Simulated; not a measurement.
Input:

```yaml
crystal:
  lattice:
    - [4.21611, 0.00000, 0.00000]
    - [0.00000, 4.21611, 0.00000]
    - [2.10806, -2.10806, 3.06221]
  atoms:
    - { symbol: Se, position: [0.00000, 0.00000, 0.00000] }
    - { symbol: Pb, position: [0.50000, 0.50000, 0.00000] }
```

A single point on PbSe with a change (biaxial strain −2.28 %, plane normal [001]), its geometry relaxed with PBEsol.

Computed with PBEsol/PAW, noncollinear with spin-orbit coupling. Settings: 9×9×9 k-points, 0.05 eV Fermi–Dirac smearing.

Question: Predict the width of the top valence band.

Answer: 3.07 eV.

Question: Estimate the pressure.

Answer: 20.9 kbar.

Some levels are single points on a geometry relaxed with another level. No symmetry-breaking start was tried, so stability is untested.
